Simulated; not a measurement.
B interstitial started as a split pair with C, started at split with C along <100>. Levels count from the valence-band maximum and include the image correction. With PBE, PAW run with an electronic-structure code in a 64-site cell of diamond (PBE lattice) with 2×2×2 shifted sampling: neutral formation energy 11.08 eV with the elements as references; ε(+1/0) = 1.19 eV; ε(0/−1) = 3.72 eV.

Q: What does PBE, PAW in a 216-site cell of diamond (PBE lattice) with 2×2×2 shifted sampling give for the same quantities?

A: neutral formation energy 10.78 eV with the elements as references; ε(+1/0) = 1.08 eV; ε(0/−1) = 3.60 eV.

Rough costs on shared machines: about 0.6 core-hours for the first set and 7 for the second.
